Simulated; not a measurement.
Zn(S,Se): Zn$_{2}$SSe

A 16-atom cell of Zn(S,Se) started in the wurtzite structure, site fractions S 0.500, Se 0.500, short-range order 0.00 among the nearest mixed sites (0 is random, a negative value favours unlike neighbours), space group Pca2_1 at the end, an ordered arrangement that its symmetry holds.

The mixing enthalpy is taken against the end members in the wurtzite type (which need not be the stable form of ZnS and ZnSe), relaxed in the same cell and mesh.

The numbers are results of PBE (plane waves to 420 eV, PAW), not measurements. Scalar-relativistic, without spin–orbit coupling; PBE gaps are too small against experiment. Its k-point mesh 3×4×4, Fermi–Dirac width 0.01 eV.

```
Property                                                                                                Value
----------------------------------------------------------  -------------------------------------------------
volume per atom                                                                                      21.80 Å³
Se–Zn bonds (within 1.22 times the sum of covalent radii)        2.473 Å on average, from 2.469 to 2.478 (16)
S–Zn bonds (within 1.22 times the sum of covalent radii)         2.369 Å on average, from 2.359 to 2.380 (16)
mixing enthalpy per site of the mixed sublattice                                                       12 meV
departure of the mean lattice parameter from Vegard's line  under 0.15 %, inside the noise of the relaxations
PBE gap over the mesh and listed points off it                                                        1.60 eV
```

```yaml
crystal:
  lattice:
    - [7.90178, 0.00000, 0.00000]
    - [0.00000, 6.82431, 0.00000]
    - [0.00000, 0.00000, 6.46886]
  atoms:
    - { symbol: Zn, position: [0.98990, 0.32505, 0.99287] }
    - { symbol: Zn, position: [0.50921, 0.34061, 0.00844] }
    - { symbol: Zn, position: [0.26010, 0.82505, 0.99287] }
    - { symbol: Zn, position: [0.74079, 0.84061, 0.00844] }
    - { symbol: Zn, position: [0.26010, 0.17495, 0.49287] }
    - { symbol: Zn, position: [0.74079, 0.15939, 0.50844] }
    - { symbol: Zn, position: [0.50921, 0.65939, 0.50844] }
    - { symbol: Zn, position: [0.98990, 0.67495, 0.49287] }
    - { symbol: Se, position: [0.99470, 0.33061, 0.37442] }
    - { symbol: S, position: [0.50649, 0.33598, 0.37627] }
    - { symbol: Se, position: [0.25530, 0.83061, 0.37442] }
    - { symbol: S, position: [0.74351, 0.83598, 0.37627] }
    - { symbol: Se, position: [0.25530, 0.16939, 0.87442] }
    - { symbol: S, position: [0.74351, 0.16402, 0.87627] }
    - { symbol: S, position: [0.50649, 0.66402, 0.87627] }
    - { symbol: Se, position: [0.99470, 0.66939, 0.87442] }
```
